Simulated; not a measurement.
Consider this model of amorphous Hf18O36Ta. The frame is taken from the quench, at a set temperature of 300 K (mean kinetic temperature of the stretch 335 K), run with the CHGNet potential and a short-range wall. O atoms were pushed apart under 1.9 Å during the dynamics, to hinder bonds among them. The volume is set by the preparation, not predicted. It is a model cell: composition and starting density were chosen by hand, and all elements were melted together. Formal charges leave 5 electrons over. The stretch lasted under a few ps.

```
CELL_PARAMETERS angstrom
      8.92958     0.00000     0.00000
      0.00000     8.92958     0.00000
      0.00000     0.00000     8.92958
ATOMIC_POSITIONS crystal
  Hf 0.81823 0.31595 0.88046
  Hf 0.26606 0.73333 0.04102
  Hf 0.12882 0.76698 0.62125
  Hf 0.98500 0.57051 0.22955
  Hf 0.42170 0.58997 0.72946
  Hf 0.94217 0.88240 0.88501
  Hf 0.52715 0.26111 0.62637
  Hf 0.05245 0.20109 0.13853
  Hf 0.35084 0.50929 0.37156
  Hf 0.59785 0.74377 0.09793
  Hf 0.76699 0.57847 0.59105
  Hf 0.54385 0.96836 0.84043
  Hf 0.44885 0.34503 0.01144
  Hf 0.62563 0.17886 0.28562
  Hf 0.88184 0.89666 0.35776
  Hf 0.94750 0.27082 0.50191
  Hf 0.52505 0.84299 0.43729
  Hf 0.24603 0.08896 0.45945
  O  0.53585 0.57095 0.50495
  O  0.43614 0.90614 0.02685
  O  0.24841 0.25978 0.03394
  O  0.73070 0.87280 0.94456
  O  0.68181 0.13300 0.76131
  O  0.63201 0.93794 0.25154
  O  0.36201 0.29574 0.44964
  O  0.51594 0.07697 0.45459
  O  0.78923 0.68483 0.18234
  O  0.14065 0.21228 0.62475
  O  0.04312 0.74752 0.38046
  O  0.44393 0.70622 0.27213
  O  0.38466 0.07799 0.70764
  O  0.49381 0.36647 0.22134
  O  0.24203 0.57973 0.56080
  O  0.69231 0.29121 0.46882
  O  0.95107 0.12491 0.93037
  O  0.21170 0.55502 0.19168
  O  0.86941 0.49273 0.41175
  O  0.98481 0.03309 0.49364
  O  0.91434 0.73095 0.71071
  O  0.74095 0.79051 0.49538
  O  0.92642 0.40611 0.06434
  O  0.90254 0.38538 0.68204
  O  0.13233 0.94386 0.77417
  O  0.63574 0.45851 0.76442
  O  0.29805 0.86532 0.51476
  O  0.37505 0.35770 0.77344
  O  0.07605 0.33704 0.32753
  O  0.85069 0.11465 0.24171
  O  0.46508 0.57652 0.97014
  O  0.63709 0.22142 0.02702
  O  0.24245 0.68337 0.82107
  O  0.17208 0.05305 0.25621
  O  0.54343 0.78577 0.70717
  O  0.04289 0.77413 0.04093
  Ta 0.18753 0.15577 0.84095
```

Level of theory: PBE, scalar-relativistic without spin-orbit coupling (plane waves to 420 eV, PAW). Sampling: the zone centre alone; Fermi-Dirac width 0.02 eV; collinear spin, started from a total moment of 1 μB (at the end a net moment of 1.0 μB, with unpaired spins of both signs, a broken-symmetry state; no other order was tried).

**Question.** What static pressure (without the ions' kinetic part) does the frame have on this sampling and cutoff?

**Answer.** 3.12 GPa

**Question.** Predict the force on each atom.

**Answer.** 
```tsv
atom	Fx	Fy	Fz
Hf1	-0.53	-1.03	0.94
Hf2	-0.29	0.15	0.20
Hf3	0.03	-0.45	-0.54
Hf4	-1.38	-1.55	-0.19
Hf5	0.76	-1.50	-0.55
Hf6	-0.28	1.40	0.49
Hf7	-0.52	-1.50	0.68
Hf8	-0.74	-0.55	-0.03
Hf9	0.15	-1.85	-0.04
Hf10	1.63	0.53	-0.01
Hf11	-0.26	-0.58	0.54
Hf12	-0.35	1.92	-1.02
Hf13	0.61	-0.30	-2.00
Hf14	1.19	0.24	-2.14
Hf15	-0.89	1.33	-2.10
Hf16	-0.41	-0.48	-1.22
Hf17	-0.54	-0.08	1.29
Hf18	0.59	0.60	1.02
O19	0.08	0.19	0.82
O20	-1.02	-1.85	-0.05
O21	-0.62	0.54	0.60
O22	-1.38	-0.50	0.44
O23	0.00	0.92	-1.11
O24	0.27	-1.25	0.28
O25	-0.03	0.00	0.94
O26	-1.07	-1.67	0.56
O27	0.88	-0.01	0.72
O28	-0.95	0.62	-0.43
O29	-0.08	-0.31	0.41
O30	-0.13	0.42	-1.10
O31	0.42	0.55	-0.03
O32	0.00	0.93	1.58
O33	0.42	-0.51	-0.06
O34	1.24	-0.26	0.15
O35	-0.15	-0.23	-0.29
O36	0.49	1.22	-0.90
O37	-0.04	0.93	0.71
O38	0.21	-0.27	0.65
O39	0.19	-0.65	0.01
O40	-0.18	0.27	-0.61
O41	-0.10	0.07	-0.08
O42	-0.23	1.42	0.76
O43	-0.23	-0.19	-0.72
O44	0.90	0.06	-0.90
O45	1.06	1.21	-1.19
O46	-0.32	0.65	0.41
O47	0.46	0.44	0.20
O48	-0.09	0.37	1.02
O49	-0.06	1.73	1.27
O50	-0.06	0.23	0.17
O51	-0.88	0.51	0.53
O52	0.32	-0.33	0.32
O53	-0.29	0.15	-0.26
O54	0.61	-1.30	1.23
Ta55	1.55	-0.45	-1.43
```
(forces in eV/Å)
